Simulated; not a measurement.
Starting structure for the (221) surface of ScAl3 in its 1x1 cell (cut with top plane 2 Al, bottom plane 2 Al), outermost plane spacing 0.68 Å in the ideal cut (one of several cuts of this face), with 2 Al a cell over the bulk's ratio.

```xyz
30
Lattice="5.8071 0.0000 0.0000 2.9035 8.7106 0.0000 0.0000 0.0000 26.0000" Properties=species:S:1:pos:R:3 pbc="T T T"
Al     1.4518     2.4196     8.2094
Al     4.3553     2.4196     8.2094
Al     5.8071     4.8392     8.8938
Sc     2.9035     4.8392     8.8938
Al     4.3553     7.2589     9.5781
Al     7.2589     7.2589     9.5781
Al     5.8071     0.9678    10.2625
Sc     2.9035     0.9678    10.2625
Al     4.3553     3.3875    10.9469
Al     1.4518     3.3875    10.9469
Al     2.9035     5.8071    11.6313
Sc     5.8071     5.8071    11.6313
Al     7.2589     8.2267    12.3156
Al     4.3553     8.2267    12.3156
Al     2.9035     1.9357    13.0000
Sc     5.8071     1.9357    13.0000
Al     1.4518     4.3553    13.6844
Al     4.3553     4.3553    13.6844
Al     5.8071     6.7749    14.3687
Sc     2.9035     6.7749    14.3687
Al     1.4518     0.4839    15.0531
Al     4.3553     0.4839    15.0531
Al     5.8071     2.9035    15.7375
Sc     2.9035     2.9035    15.7375
Al     4.3553     5.3232    16.4219
Al     7.2589     5.3232    16.4219
Al     2.9035     7.7428    17.1062
Sc     5.8071     7.7428    17.1062
Al     4.3553     1.4518    17.7906
Al     1.4518     1.4518    17.7906
```

Level of theory: PBE (plane waves to 420 eV, PAW).

Slab: 30 atoms, Al23Sc7, 9.6 Å thick at the start (thin: gaps and levels are the slab's own); k 7x5x1, smearing 0.1 eV, dipole-corrected; all atoms relaxed; held to the part of the start's symmetry that mesh and held atoms allow; no spin, no spin-orbit, no U.

Which atoms move most when this structure relaxes, how far, and what energy is gained?

the energy falls by 0.55 eV. Moves over a fifth of the largest (Å, atoms counted from 1):

```csv
atom,Δx,Δy,Δz
Al7,0.00,-0.05,-0.22
Al23,0.00,0.05,0.22
Al3,0.00,0.04,-0.18
Al27,0.00,-0.04,0.18
Al5,-0.01,0.02,-0.14
Al6,0.01,0.02,-0.14
Al25,0.01,-0.02,0.14
Al26,-0.01,-0.02,0.14
Al1,-0.06,0.09,0.08
Al2,0.06,0.09,0.08
Al29,0.06,-0.09,-0.08
Al30,-0.06,-0.09,-0.08
Al13,0.02,-0.02,-0.04
Al14,-0.02,-0.02,-0.04
Al17,-0.02,0.02,0.04
Al18,0.02,0.02,0.04
```

Path of the relaxation:

```json
[
 {"step": "1", "E − E_final (eV)": "0.547", "largest force component (eV/Å)": "0.780"},
 {"step": "2", "E − E_final (eV)": "0.089", "largest force component (eV/Å)": "0.556"},
 {"step": "3", "E − E_final (eV)": "0.003", "largest force component (eV/Å)": "0.039"},
 {"step": "4", "E − E_final (eV)": "0.000", "largest force component (eV/Å)": "0.007"}
]
```
